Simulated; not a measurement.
Take ZnO in the wurtzite structure (space group P6_3mc, No. 186; a = 3.280 Å, c = 5.293 Å) as the base. Axes: x lies along a and z along c of the hexagonal cell.

All numbers come from PBE (PAW, no spin-orbit coupling).

Base values:

* **Gap character**: direct at Γ
* **Band gap**: 0.74 eV
* **Valence-band top at Γ**: 0.00, 0.00, -0.08 eV
* **Volume per atom**: 12.33 Å³

Perturbation: uniaxial stress, 1 GPa tension along x, with the cell and atoms free to relax against it.

Q: Predict the new gap character, band gap, valence-band top at Γ and volume per atom.

A: The gap character stays direct at Γ; the band gap falls by 0.01 eV (0.74 eV → 0.73 eV); the valence-band top at Γ (three highest levels, from the VBM) changes from 0.00, 0.00, -0.08 eV to 0.00, -0.03, -0.09 eV; the volume per atom increases by 0.03 Å³, from 12.33 Å³ to 12.36 Å³.

Load acts through the strain it causes; cell and atoms are relaxed under it. Beyond what the load breaks, stability against distortions was not tested. Labels are those of the standard path for the cell's own space group.
